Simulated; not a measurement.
**A computed series for BaZrO3: response to strain**

Start from BaZrO₃ in the cubic perovskite structure (space group Pm-3m, No. 221).

```yaml
crystal:
  lattice:
    - [4.22716, 0.00000, 0.00000]
    - [0.00000, 4.22716, 0.00000]
    - [0.00000, 0.00000, 4.22716]
  atoms:
    - { symbol: Ba, position: [0.00000, 0.00000, 0.00000] }
    - { symbol: Zr, position: [0.50000, 0.50000, 0.50000] }
    - { symbol: O, position: [0.50000, 0.00000, 0.50000] }
    - { symbol: O, position: [0.00000, 0.50000, 0.50000] }
    - { symbol: O, position: [0.50000, 0.50000, 0.00000] }
```

Cartesian axes are those of the cell as printed.

Strains are applied to the cell and any free atomic positions relax; under biaxial strain the out-of-plane vector relaxes too.

Method: PBE, PAW, cutoff 420 eV, scalar-relativistic without spin-orbit coupling.

```tsv
biaxial strain, plane normal [111], relaxed out of plane (%)	out-of-plane strain (%)
-2.5	1.94
-2	1.53
-1.5	1.13
-1	0.74
-0.5	?
0	0.00
```

Problem. Fit ε⊥ = −νε + γε² (strains in %) to the rows shown and predict the withheld row.

Solution. Least squares on the printed values gives ν = 0.72 (the biaxial Poisson response) and γ = 0.023 (largest residual 0.00 %); this predicts 0.36 %, and the run gives 0.37 %, in agreement.

Stability against distortions was not tested.
